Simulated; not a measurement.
We consider TmGa3 (Pm-3m, No. 221), described by LDA (plane waves, PAW).

Run with plane-wave cutoff 520 eV, 14×14×14 k mesh, Fermi–Dirac smearing 0.05 eV, spin-polarised with parallel moments, scalar-relativistic PAW data made under PBE.

Cell (relaxed at this level):

```yaml
crystal:
  lattice:
    - [4.10144, 0.00000, 0.00000]
    - [0.00000, 4.10144, 0.00000]
    - [0.00000, 0.00000, 4.10144]
  atoms:
    - { symbol: Tm, position: [0.00000, 0.00000, 0.00000] }
    - { symbol: Ga, position: [0.00000, 0.50000, 0.50000] }
    - { symbol: Ga, position: [0.50000, 0.00000, 0.50000] }
    - { symbol: Ga, position: [0.50000, 0.50000, 0.00000] }
```

Estimate the bulk modulus B0 that the calculation returns.


bulk modulus B0: 79.3 GPa

The run finds no gap.

Note: the magnetic order was assumed, not searched for or taken from measurement; the bulk modulus is −V dP/dV from two relaxed cells at ±2 % in volume; the 4f shell is treated without U or exact exchange, so its levels and filling can be wrong; the volume lies 6 % below that of the published cell.

The run started spin-polarised and ended ferromagnetic, with 1.12 μB per cell.

Spin–orbit coupling is not included.
